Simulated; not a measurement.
Start of a relaxation of Sc-slab on GaN-ML (a run towards one local minimum of the spacing) (facing Sc atop Ga, held by symmetry; GaN-ML a predicted or substrate-bound sheet, here free; layers strained to one cell):

```xyz
6
Lattice="3.2070 0.0000 0.0000 -1.6035 2.7774 0.0000 0.0000 0.0000 28.7500" Properties=species:S:1:pos:R:3 pbc="T T T"
Ga     0.0000     1.8516     9.0000
N      1.6035     0.9258     9.0000
Sc     0.0000     1.8516    12.1000
Sc     1.6035     0.9258    14.6500
Sc     0.0000     1.8516    17.2000
Sc     1.6035     0.9258    19.7500
```

Level of theory: PBE+D3(BJ) (plane waves to 420 eV, PAW). Scalar-relativistic, without spin–orbit coupling. Its k-point mesh 15×15×1, Fermi–Dirac width 0.05 eV. A dipole correction is on.

Held fixed: the whole cell; x and y of atoms 5, 6 are held; free forces relaxed under 0.012 eV/Å.

**Question.** What does it relax into, and how much energy is released?

**Answer.** The energy falls by 0.045 eV, and the end has space group P3m1, which the start had and the run cannot lower; the largest move of an atom within the cell is 0.219 Å (N2).

```xyz
6
Lattice="3.2070 0.0000 0.0000 -1.6035 2.7774 0.0000 0.0000 0.0000 28.7500" Properties=species:S:1:pos:R:3 pbc="T T T"
Ga     0.0000     1.8516     8.8332
N      1.6035     0.9258     8.7812
Sc     0.0000     1.8516    12.2231
Sc     1.6035     0.9258    14.7036
Sc     0.0000     1.8516    17.3074
Sc     1.6035     0.9258    19.8514
```
